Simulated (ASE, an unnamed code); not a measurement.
A thermal frame of CoSi2, cell Co32Si64, first heated far above this temperature, then brought to it [in the CHGNet run: it was liquid; mean temperature 1732 K (target 1730 K); density 4.44 g/cm³, volume +12 % from the start crystal's], from MD with the machine-learned potential CHGNet 0.3.0 in ASE at 1730 K. All values below come from r2SCAN (plane waves, PAW; the unnamed code).

```yaml
plane_wave_cutoff: 500 eV
k-points: one point, (1/4, 1/4, 1/4)
Fermi-Dirac width: 0.149 eV
spin: not polarised; no spin-orbit coupling
```

A check of the k-sampling: on the last frame of the same run a denser mesh moved the PBE forces by 0.034 eV/Å rms, the static pressure by -0.01 GPa and the free energy by -1 meV/atom.

```xyz
96
Lattice="11.1307 0.0000 0.0000 0.0000 11.1307 0.0000 0.0000 0.0000 11.1307" Properties=species:S:1:pos:R:3 pbc="T T T"
Co    -1.0017    -1.1608     1.7450
Si     4.3091     2.4143     1.4494
Si     2.8609    -1.8519     2.0370
Co     1.7907     4.6131     4.6927
Si     0.7372     2.9745     2.9959
Si    -0.0105     4.0892    -0.9729
Co     2.3575     0.4887    -4.0513
Si     4.3753     5.6594     0.0913
Si     1.3659     1.2592     0.0560
Co     3.0132     3.8691     0.1968
Si    -2.3919    -1.1284     5.2392
Si     3.7052     7.9482     3.9936
Co    -0.1188    -0.7607     5.6569
Si    -1.0419     6.1316    11.5939
Si    -0.8879     1.3509     9.8375
Co    -1.7724     5.4264     6.3648
Si     1.8262     0.2445     4.5648
Si     0.4208     6.1259     6.3534
Co     5.5582     2.4239     5.2068
Si     1.8118     2.6529     6.8916
Si     4.5204    -0.1415     1.5950
Co     1.9343     4.6395     7.6260
Si     2.7887     0.1713     9.3704
Si     3.1746     2.6259     9.6713
Co    -0.3397     3.7340     1.1428
Si    -1.1427     7.4733     9.3194
Si    -1.8955    -3.2799     6.1340
Co     2.0423     8.9638     5.0759
Si     2.5568     5.9416     2.6721
Si     3.9466     8.5028     0.3068
Co     4.6359     6.9338     1.9757
Si     6.0135     6.9103     3.8666
Si     3.5067     9.7400    -5.0771
Co     0.5905     8.3450     1.5782
Si     3.1595     5.4310     5.8221
Si     7.8893     6.2492    10.7639
Co    -1.3775     1.2185     5.1055
Si     1.1849    11.2431    13.2732
Si    -1.7020    10.1510     8.9337
Co     0.5616    10.8007     8.6367
Si    -1.3774     3.8337     8.2291
Si     5.5405     8.8828     9.1543
Co     1.1835     1.9429     9.0465
Si     0.6847     8.6971     6.8606
Si     2.2803     5.2890     9.6192
Co     3.7523     7.0560     9.5691
Si     7.0072     3.9435    11.6386
Si     8.2534     8.8686    11.0218
Co     4.8557    -0.1905    -3.4067
Si     4.1843     5.8626     7.7562
Si     6.9016     3.6645     6.5692
Co     2.0692    -1.3707    -0.1066
Si     6.3860     0.8303     0.8983
Si     8.9650     2.9762     1.1067
Co     7.9414     1.0881     2.1074
Si     9.9271     7.4586     2.8456
Si     9.5885     4.4690     3.3690
Co    10.5237     1.3249     1.0968
Si     3.5221     2.1655     4.3293
Si     7.6701     1.0092     6.1983
Co     4.0368    -0.6219     3.8747
Si     6.1559     0.7589     9.4335
Si     4.3099     1.8875     7.7139
Co     4.6411     3.9165     6.9272
Si     5.5110     0.1622     5.4185
Si     7.8847     5.5231     8.2859
Co     8.4789     1.0728     8.6753
Si     7.4570     3.1127     8.9369
Si    10.7738     1.0094     7.2676
Co     7.3876     5.0547     3.9561
Si    11.6360     3.0389    16.3595
Si     6.3140    -0.7959    14.4823
Co     5.2533     2.6759    -0.5836
Si    11.0459     9.4340    10.8769
Si     8.3100     6.8765     4.4550
Co     6.0182     5.9378     6.2468
Si     5.1419     4.6658     4.4630
Si     6.0309     9.0195     1.5708
Co    11.3002     5.8207     8.7148
Si     6.5595     5.4982     1.8146
Si     9.3611    11.4035     3.2406
Co     7.0563     8.6452     5.8358
Si     6.1007     2.0738     3.1621
Si    11.2987     9.1700     3.6464
Co     7.8379     8.0601     9.1083
Si    12.6479     5.3365    11.9222
Si     3.4988     4.0470    13.7575
Co     5.8982     7.3858    10.7750
Si     5.2140     8.0355     6.8188
Si     7.4007     9.6511     7.5338
Co    12.0970     7.1932    10.6718
Si     8.6474    11.3431    11.1451
Si    11.9427     6.8401     4.2228
Co    11.4338     5.9001     2.3010
Si     8.9708     3.2592     5.1974
Si    13.0197     8.7396     9.0248
```

Problem. Give the forces on atoms 2, 7, 8, 13, 29, 42, 46, 50, 55, 58, 61, 74, 75, 81, 85, 90 (eV/Å), the static pressure (no kinetic part).

Solution. 
| atom | Fx Fy Fz |
|---|---|
| Si2 | 1.015 -2.148 -1.240 |
| Co7 | -0.058 0.041 0.399 |
| Si8 | 0.168 -0.154 -0.351 |
| Co13 | 1.021 -0.685 -0.338 |
| Si29 | -0.089 3.118 1.863 |
| Si42 | 0.024 0.107 -0.560 |
| Co46 | -0.967 1.187 -0.316 |
| Si50 | 0.561 0.927 1.676 |
| Co55 | -0.179 1.528 -0.323 |
| Co58 | -1.045 -1.269 -0.123 |
| Co61 | -0.546 -0.870 -0.912 |
| Si74 | -0.544 -0.341 -1.152 |
| Si75 | -0.514 -0.286 -1.318 |
| Si81 | 2.319 -1.484 1.276 |
| Co85 | 0.312 -0.100 -0.356 |
| Si90 | -0.521 1.929 2.475 |
* **static pressure (no kinetic part)**: -2.13 GPa
